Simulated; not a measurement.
Worked example: self-consistent single point of InAs in the rock-salt structure (Fm-3m, 2 atoms in the cell; the ambient phase is zinc blende) in the unnamed code.

Method of the run: LDA (PW92), default PAW files made with PBE (plane waves; the unnamed code).

```xyz
2
Lattice="0.0000 2.8917 2.8917 2.8917 0.0000 2.8917 2.8917 2.8917 0.0000" Properties=species:S:1:pos:R:3 pbc="T T T"
In     2.8917     2.8917     2.8917
As     0.0000     0.0000     0.0000
```

Reference input (self-consistent single point, DFT, LDA (PW92), plane waves, default PAW files made with PBE): basis.ecutwfc = 30.9 Ry; kpoints.mp_grid.grid = 10 10 10; hamiltonian.xc = lda; hamiltonian.pseudopotentials = {kind: paw} (the program's default PAW files); scf.occupations.method = gaussian; scf.occupations.width = 0.0073 Ry. This run's input differs from it in these lines:

Unnamed-code input:
```diff
@@ -13,3 +13,3 @@
   mp_grid:
-    grid: [10, 10, 10]
+    grid: [16, 16, 16]
 hamiltonian:
@@ -21,3 +21,3 @@
     method: gaussian
-    width: 0.0073 Ry
+    width: 0.0367 Ry
 output:
```

The program printed (abridged):

```
SCF iter   1: F=—  HF=-10230.970416 eV  |F-HF|=—  |Δ(HF+E_count)|=         —  Δρ=7.67e-3  dr2=2.23e-2  ethr=1.77e-3  ⟨swp⟩=5.1  Hψ=10934  notcnv=0
all-band conjugate gradients solve this SCF's bands
preconditioner: auto → Kerker (q_TF=auto, 2.491 Å⁻¹)
SCF iter   2: F=—  HF=-10230.963713 eV  |F-HF|=—  |Δ(HF+E_count)|=   6.70e-3  Δρ=4.27e-3  dr2=7.60e-3  ethr=7.98e-5  ⟨swp⟩=1.3  Hψ=3841  notcnv=0
SCF iter   3: F=—  HF=-10230.961503 eV  |F-HF|=—  |Δ(HF+E_count)|=   2.21e-3  Δρ=7.58e-4  dr2=3.73e-4  ethr=2.71e-5  ⟨swp⟩=2.9  Hψ=4278  notcnv=0
SCF iter   4: F=—  HF=-10230.961383 eV  |F-HF|=—  |Δ(HF+E_count)|=   1.20e-4  Δρ=3.24e-4  dr2=4.58e-5  ethr=1.33e-6  ⟨swp⟩=2.0  Hψ=4665  notcnv=0
SCF iter   5: F=—  HF=-10230.961367 eV  |F-HF|=—  |Δ(HF+E_count)|=   1.59e-5  Δρ=8.47e-5  dr2=4.11e-6  ethr=1.63e-7  ⟨swp⟩=2.0  Hψ=4452  notcnv=0
SCF iter   6: F=—  HF=-10230.961366 eV  |F-HF|=—  |Δ(HF+E_count)|=   7.60e-7  Δρ=1.93e-5  dr2=1.67e-7  ethr=1.47e-8  ⟨swp⟩=2.0  Hψ=4673  notcnv=0
SCF iter   7: F=-10230.961366 eV  HF=-10230.961366 eV  |F-HF|=8.28e-10  |Δ(HF+E_count)|=   5.16e-8  Δρ=4.04e-6  dr2=4.97e-9  ethr=3.57e-10  ⟨swp⟩=5.1  Hψ=11148  notcnv=0
SCF 1 converged in 7 iterations: F = -10230.961366 eV  dr2 = 4.97e-9
Free energy (F): -10230.961366 eV
Internal energy: -10230.828587 eV  (E = F + TS)
E sigma→0 (E₀):  -10230.894977 eV
Entropy (-TS):   -0.132779 eV (-66.390 meV/atom)
Fermi energy:    9.270473 eV
--- Forces (eV/Å), atoms counted from 1 ---
  atom   1  In     0.00000000    -0.00000000     0.00000000
  atom   2  As    -0.00000000    -0.00000000    -0.00000000
--- Stress (GPa, compression-positive) ---
       -5.558956      -0.000000       0.000000
       -0.000000      -5.558956       0.000000
        0.000000       0.000000      -5.558956
  P = ⅓ Tr σ = -5.5590 GPa (-55.590 kbar)
  The stress holds the Pulay correction. Without it, at fixed plane waves, as pw.x and ABINIT print it: P = -5.5868 GPa
```

The run converged in 7 iterations. Against the reference run the free energy drops by 26.1 meV/atom and the pressure goes from -5.97 to -5.56 GPa. The drop comes from the entropy term (-TS) of the wider smearing and is no gain in binding: the energy extrapolated to zero smearing rises from -10230.908 to -10230.895 eV.

The starting cell comes from a database of computed structures (which also holds hypothetical and non-ambient phases and stackings), without a prior relaxation at this level. Its lattice was rescaled by up to half a per cent. With a pressure of about -6 GPa the cell is away from its equilibrium volume at this level. The unnamed code's pressure includes its estimate of the finite-basis (Pulay) stress. The valence and conduction bands overlap by about 2.6 eV on the mesh, so this rock-salt phase is a metal at this level.
